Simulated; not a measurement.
Band offsets of CdS less MgSe at a (001) junction, both in the zinc blende type (MgSe and CdS held in this type, which need not be the stable form) on the lattice of Ge, plain interfaces, from a 6/6 superlattice relaxed at PBE. Every level ran on that geometry; hybrids on coarser meshes.

Values marked by level come from PBE (plane waves to 420 eV, PAW); r2SCAN (plane waves to 500 eV, PAW); HSE06 (plane waves to 420 eV, PAW). Geometries and values that name no level are of the first. Scalar-relativistic, without spin–orbit coupling; PBE gaps are too small against experiment. Its k-point mesh 6×6×1, Fermi–Dirac width 0.01 eV. HSE06 ran on meshes of its own (5×5×3, 4×4×1); its edges and gaps are taken over the mesh and over extra points off it, mostly where PBE has its edges.

```tsv
level	valence offset (eV)	conduction offset (eV)	alignment
PBE	+0.25	–	–
r2SCAN	+0.27	-1.50	–
HSE06	?	?	–
```

### Question
Some entries are withheld; supply them.

### Answer

- HSE06, valence offset (eV): +0.21
- HSE06, conduction offset (eV): -1.29

Against the last row, PBE's valence offset differs by +0.04 eV (PBE less that row).
